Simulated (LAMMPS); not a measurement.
LAMMPS 22 Jul 2025, classical MD, Vashishta (SiC.vashishta): SiC, 2744 atoms.

```json
{
  "task": "MD, nve",
  "potential": "Vashishta, SiC.vashishta",
  "copies_of_the_repeat_unit": "7×7×7",
  "shape (slab and sphere leave vacuum in the box)": "bulk",
  "steps": "2000",
  "timestep": "1 fs",
  "thermo": "50",
  "newton": "on (default)",
  "atom_modify sort (bins of 2 Å where set)": "1000 (default)",
  "comm_style": "brick (default)",
  "box": "30.5 × 30.5 × 30.5 Å",
  "start": "generated zinc blende lattice, warmed in an untimed run"
}
```

All runs start from one configuration, warmed at this fixed volume for 1000 steps under a thermostat at 1600 K. The run at a skin of 2 Å has a mean temperature of 1620 K and a mean pressure of 9.5 GPa.

Single runs; times are not shown.

With neigh_modify every 1 delay 0 check yes, skins of 0.1, 0.3, 0.5, 1, 1.5, 2, 3 Å were run. Further schedules:
- skin 2 Å, every 100 delay 0 check no
- skin 1 Å, every 10 delay 0 check yes
- skin 2 Å, every 20 delay 0 check no
- skin 1 Å, every 20 delay 0 check no
- skin 0.3 Å, every 10 delay 0 check yes
- skin 0.3 Å, every 1 delay 10 check yes
- skin 2 Å, every 10 delay 0 check yes

A schedule rebuilds too seldom if it shows a dangerous build, rebuilds less often than the check at every step does at that skin, or fails.

Which schedules can miss pairs here, and how do rebuilds depend on the skin?

With the check at every step the rebuilds are 1047 at 0.1 Å, 506 at 0.3 Å, 316 at 0.5 Å, 144 at 1 Å, 55 at 1.5 Å, 0 at 2 Å, 0 at 3 Å. Too seldom: skin 1 Å, every 10 delay 0 check yes; skin 1 Å, every 20 delay 0 check no; skin 0.3 Å, every 10 delay 0 check yes; skin 0.3 Å, every 1 delay 10 check yes.

| setting | rebuilds | dangerous builds | list entries an atom | change of the total energy (meV/atom) |
|---|---|---|---|---|
| skin 0.1 Å, every 1 delay 0 check yes | 1047 | — | 160 | +0.023 |
| skin 0.3 Å, every 1 delay 0 check yes | 506 | — | 169 | +0.023 |
| skin 0.5 Å, every 1 delay 0 check yes | 316 | — | 183 | +0.023 |
| skin 1 Å, every 1 delay 0 check yes | 144 | — | 248 | +0.023 |
| skin 1.5 Å, every 1 delay 0 check yes | 55 | — | 283 | +0.023 |
| skin 2 Å, every 1 delay 0 check yes | 0 | — | 326 | +0.023 |
| skin 3 Å, every 1 delay 0 check yes | 0 | — | 444 | +0.023 |
| skin 2 Å, every 100 delay 0 check no | 20 | not counted | 326 | +0.023 |
| skin 1 Å, every 10 delay 0 check yes | 100 | 0 | 248 | +0.023 |
| skin 2 Å, every 20 delay 0 check no | 100 | not counted | 326 | +0.023 |
| skin 1 Å, every 20 delay 0 check no | 100 | not counted | 248 | +0.023 |
| skin 0.3 Å, every 10 delay 0 check yes | 200 | 200 | 169 | +0.065 |
| skin 0.3 Å, every 1 delay 10 check yes | 200 | 200 | 169 | +0.065 |
| skin 2 Å, every 10 delay 0 check yes | 0 | 0 | 326 | +0.023 |

Where the energy changes as in the checked runs, the late rebuilds cost nothing that shows in this run. List entries are as LAMMPS prints them (Ave neighs/atom).
